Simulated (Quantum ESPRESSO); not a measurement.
# Quick settings and what they miss: SiS2 (Ibam, 6 atoms in the cell)

Self-consistent single point.

```
CELL_PARAMETERS angstrom
     -2.94253     5.02634     2.83983
      2.94253    -5.02634     2.83983
      2.94253     5.02634    -2.83983
ATOMIC_POSITIONS crystal
  Si 0.75000 0.75000 0.00000
  Si 0.25000 0.25000 0.00000
  S  0.88475 0.79856 0.68331
  S  0.11525 0.20144 0.31669
  S  0.61525 0.29856 0.91381
  S  0.38475 0.70144 0.08619
```

Level of theory: PBE, PseudoDojo standard norm-conserving (PBE) pseudopotentials (plane waves; Quantum ESPRESSO).

Base settings: ecutwfc = 60 Ry; occupations = smearing; smearing = fd; degauss = 0.000734986 Ry; potentials = {Si: Si.upf, S: S.upf}; K_POINTS = automatic 4 4 4 0 0 0; conv_thr = 1e-09 Ry; mixing_beta = 0.7.

Tight run (finer mesh or higher cutoff; not a proven limit): ecutwfc: 60 Ry → 84 Ry; conv_thr: 1e-09 Ry → 7.3e-11 Ry; K_POINTS: automatic 4 4 4 0 0 0 → automatic 6 6 6 0 0 0. It gave top of the valence band (on the code's own zero) 1.80 eV; gap on the k-point mesh 2.79 eV; pressure -2.22 GPa; largest force (vector length) 0.698 eV/Å.

Quick runs, as changes from the base:
- A: the base itself
- B: ecutwfc: 60 Ry → 36 Ry; K_POINTS: automatic 4 4 4 0 0 0 → automatic 6 6 6 0 0 0
- C: ecutwfc: 60 Ry → 38 Ry; degauss: 0.000734986 Ry → 0.036749 Ry; conv_thr: 1e-09 Ry → 7.3e-06 Ry; potentials: PseudoDojo standard norm-conserving (LDA) [LDA (PW92)]
- D: ecutwfc: 60 Ry → 48 Ry; degauss: 0.000734986 Ry → 0.0099958 Ry; K_POINTS: automatic 4 4 4 0 0 0 → automatic 2 2 2 0 0 0
- E: ecutwfc: 60 Ry → 28 Ry; conv_thr: 1e-09 Ry → 7.3e-05 Ry; K_POINTS: automatic 4 4 4 0 0 0 → automatic 2 2 2 1 1 1; potentials: PseudoDojo standard norm-conserving (LDA) [LDA (PW92)]

Energies are extrapolated to zero smearing width, which holds to low order in the width alone (under cold and Methfessel-Paxton smearing the free energy itself is taken).

Dashes: energy of C, E, another energy zero; time of D, E, under 30 s.

Gaps are read on each run's own mesh, which may miss the band edges.

† marks runs with another functional, U, potentials or spin treatment: their distance from the tight run is not a convergence error alone.

The count of work is k-points × plane waves × bands × iterations; it is no time. Core times come from one kind of shared machine and are given to one figure; runs under 30 s give none.

The starting cell comes from a database of computed structures (which also holds hypothetical and non-ambient phases and stackings), without a prior relaxation at this level. Its lattice was rescaled by a random factor within 2.5 % of one.

```csv
run,energy less tight (meV/atom),pressure less tight (GPa),largest miss in a force vector (eV/Å),gap on the mesh less tight (eV),count of work / tight,core time / tight (rough)
A,0.2,0.00,0.000,-0.004,0.21,0.2
B,7.6,-0.26,0.004,0.005,0.25,0.2
C†,–,-2.39,0.218,-0.150,0.060,0.07
D,8.4,0.10,0.045,0.008,0.042,–
E†,–,-4.28,0.235,0.268,0.0084,–
```

Among the runs at the tight run's level, the energy misses run from 0.2 to 8.4 meV/atom.
